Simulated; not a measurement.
ZnS (P3m1, No. 156, 28 atoms in the cell; start mp-556815; a measured phase of this formula has another space group), treated with PBEsol (PAW).

Numerical settings: plane-wave cutoff 520 eV, 12×12×1 k mesh (along the axes of the cell as run), Fermi–Dirac smearing 0.01 eV, scalar-relativistic PAW data made under PBE.

Cell (relaxed at this level):

ZnS is modelled in the trigonal space group P3m1 (No. 156), Pearson symbol hP28. Conventional cell: a = 3.785 Å, b = 3.785 Å, c = 43.359 Å, α = 90.00°, β = 90.00°, γ = 120.00°. Zn1 on 1a is surrounded by 4 S at 2.318 Å (tetrahedral). Zn2 on 1b has 4 S at 2.318 Å (tetrahedral). Zn3 on 1c is coordinated by 4 S at 2.318 Å (tetrahedral). Zn4 on 1a is surrounded by 4 S at 2.320–2.323 Å (tetrahedral). Zn5 on 1b sees 4 S at 2.320–2.322 Å (tetrahedral). Zn6 on 1a has 4 S at 2.320–2.323 Å (tetrahedral). Zn7 on 1b sees 4 S at 2.318 Å (tetrahedral). Zn8 on 1b sees 4 S at 2.319 Å (tetrahedral). 20 further independent sites are not listed. (Neighbours: up to the widest gap in distance over summed covalent radii, below 1.35, at either atom; cation-cation and far metal-metal contacts left out.)

Question: Estimate the band gap that the calculation returns.

Answer: 
band gap: 2.11 eV (direct)

Computed values are for the static lattice.

Cost on a shared machine: very roughly 7 core-minutes.

A start named mp-… is a Materials Project structure, which need not be a measured phase.

The program is a code for electronic structure.
